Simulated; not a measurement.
Density of states of AlP (F-43m) above the conduction band minimum, the program with r2SCAN with spin-orbit coupling, rigid bands; cell volume 41.1 Å³.

(energy from edge (eV), 10⁻³ states/eV/cell): (0.006, 15.2); (0.031, 33.6); (0.056, 45.8); (0.081, 56.2); (0.106, 65.8); (0.131, 74.7); (0.156, 83.2); (0.181, 92.3); (0.206, 101); (0.231, 110); (0.256, 119); (0.281, 128); (0.319, 142); (0.344, 151); (0.369, 161); (0.394, 171); (0.419, 181); (0.444, 192); (0.469, 202); (0.494, 212); (0.519, 223); (0.544, 234); (0.569, 244); (0.594, 255)

Task: What effective density of states at 300 K does this give (∫ g(E) exp(−E/k_BT) dE, both spins, divided by the cell's size)?

Result: 1.8e19 cm⁻³, a density-of-states mass of 0.79 mₑ, valleys and band degeneracy included.

Geometry: cell and atoms relaxed with r2SCAN.
